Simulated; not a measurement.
```
BaZrO3
1.0
    4.35397     0.00000     0.00000
    0.00000     4.35397     0.00000
    0.00000     0.00000     4.16493
Ba Zr O
1 1 3
Cartesian
  0.00000   0.00000   0.00000
  2.17699   2.17699   2.08247
  2.17699   0.00000   2.08247
  0.00000   2.17699   2.08247
  2.17699   2.17699   0.00000
```

No spin polarisation.

Calculations: PBE (plane waves to 420 eV, PAW, scalar-relativistic without spin-orbit coupling). Γ-centred 8×8×8 mesh, Fermi–Dirac width 0.05 eV.

Task: Estimate the electron mass.

Result: 2.7 mₑ out of plane, 0.38 mₑ in plane (at Γ).

Task: What is the computed space group?

Result: P4/mmm (No. 123).

Task: What is the computed band gap?

Result: 2.94 eV.

The cells carry an imposed strain or load. Masses are band curvatures over ±0.01 Å⁻¹ around the edge. No phonon test of stability was made. The cell was made from BaZrO3 in the cubic perovskite structure (space group Pm-3m, No. 221) by this change: biaxial strain +3.00 %, plane normal [001], relaxed out of plane.

The program is a quantum-chemistry and plane-wave code.
